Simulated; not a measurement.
O interstitial in the NiAs-type model of MoN (P6_3/mmc)

Computed with PBE, PAW (plane waves to 420 eV). Set-up: 96-site cell; 4×4×3 shifted k-points; start: void with 3N nearest; not converged in cell size; the relaxation kept the symmetry of the starting site; relaxed from one start, so a lower configuration may exist; flagged in the runs: a host that isn't quite at rest in this cell.

Neighbours after relaxation, in Å: of the O atom: N 2.02, N 2.02, N 2.04, then several Mo from 2.22.

The name describes the start; the neighbours show where the added atom ended.

```
charge         moment (μB)  largest move off a lattice site (Å)
------  ------------------  -----------------------------------
0       not spin-polarised                                 0.38
```

Flagged in the runs: a host that isn't quite at rest in this cell.
